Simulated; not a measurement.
Worked example: relaxation of the atoms of fluorite BaF2 (Fm-3m, 3 atoms in the cell; I4mm once the Ba atom is displaced at the start).

Method of the run: PBE (plane waves, PAW).

The change in words: one atom moved by 0.15 angstrom; relax: default → atoms; relax.f_tol: default → 0.002 eV/Å. Reference geometry:
```
CELL_PARAMETERS angstrom
      0.00000     3.09070     3.09070
      3.09070     0.00000     3.09070
      3.09070     3.09070     0.00000
ATOMIC_POSITIONS crystal
  Ba 0.00000 0.00000 0.00000
  F  0.25000 0.25000 0.25000
  F  0.75000 0.75000 0.75000
```

Reference input (self-consistent single point, DFT, PBE, plane waves, default PAW files): basis.ecutwfc = 420 eV; kpoints.mp_grid.grid = 7 7 7; hamiltonian.xc = pbe; hamiltonian.pseudopotentials = {kind: paw} (the program's default PAW files); scf.occupations.method = fermi_dirac; scf.occupations.width = 0.01 eV. This run's input differs from it in these lines:

```diff
@@ -6,3 +6,3 @@
   atoms:
-    - { symbol: Ba, position: [0.000000, 0.000000, 0.000000] }
+    - { symbol: Ba, position: [0.024266, 0.024266, -0.024266] }
     - { symbol: F, position: [0.250000, 0.250000, 0.250000] }
@@ -22,2 +22,4 @@
     width: 0.01 eV
+relax:
+  f_tol: 0.002
 output:
```

The program printed (abridged):

```
   [... SCF lines of the steps left out ...]
relax step   1: F+E_penalty+E_count = -7572.35949290 eV  Δ(F+E_penalty+E_count) = +0.000e0 eV  max|allowed force component| = 5.333e-1 eV/Å  Δτ_max = 0.0000 Å  (7 SCF iters, dr2 threshold 1.00e-7 eV, accepted)
relax step   2: F+E_penalty+E_count = -7572.39716184 eV  Δ(F+E_penalty+E_count) = -3.767e-2 eV  max|allowed force component| = 1.214e-1 eV/Å  Δτ_max = 0.1230 Å  (6 SCF iters, dr2 threshold 1.78e-5 eV, accepted)
relax step   3: F+E_penalty+E_count = -7572.39925242 eV  Δ(F+E_penalty+E_count) = -2.091e-3 eV  max|allowed force component| = 1.879e-3 eV/Å  Δτ_max = 0.0226 Å  (5 SCF iters, dr2 threshold 9.21e-7 eV, accepted)
relax step   4: F+E_penalty+E_count = -7572.39925246 eV  Δ(F+E_penalty+E_count) = -3.390e-8 eV  max|allowed force component| = 1.950e-3 eV/Å  Δτ_max = 0.0000 Å  (3 SCF iters, accepted)
the relaxation is at rest under the 8 symmetry operations that the run kept from its start: a minimum is not shown …
Stability not checked: this state was not tested for a lower state beside it, because too few of the mixer's solves of this state at the end of the SCF gave a …
Free energy (F): -7572.399252 eV
Internal energy: -7572.399252 eV  (E = F + TS)
E sigma→0 (E₀):  -7572.399252 eV
Fermi energy:    6.657586 eV
--- Forces (eV/Å), atoms counted from 1 ---
  atom   1  Ba     0.00000000     0.00000000     0.00196524
  atom   2  F      0.00000000    -0.00000000    -0.00095992
   [... lines left out ...]
  F+E_penalty+E_count = -7572.39925246 eV   max|allowed force component| = 1.950e-3 eV/Å
  atoms:
    - { symbol: Ba, position: [0.008027400298222437, 0.008027400298222437, -0.008027400298222437] }
    - { symbol: F, position: [0.2581192998508888, 0.2581192998508888, 0.24188070014911117] }
    - { symbol: F, position: [0.7581192998508888, 0.7581192998508888, 0.741880700149111] }
```

The run converged. 

Summary of the result:
- Free energy E − TS (on the zero of these files): -7572.3993 eV
- Top of the valence band (on the code's own zero): 3.19 eV
- Gap on the k-point mesh: 6.89 eV
- Pressure: 1.83 GPa
- Largest force (vector length): 0.002 eV/Å
- Relaxation steps: 4

The starting cell has typed, rounded lattice constants, without a prior relaxation at this level. Its lattice was rescaled by up to half a per cent. For this run, on top of that: one atom moved by 0.15 angstrom. The relaxation keeps the symmetry of its start, so its end need not be a minimum. The program's pressure includes its estimate of the finite-basis (Pulay) stress.

Keys are those of the program.
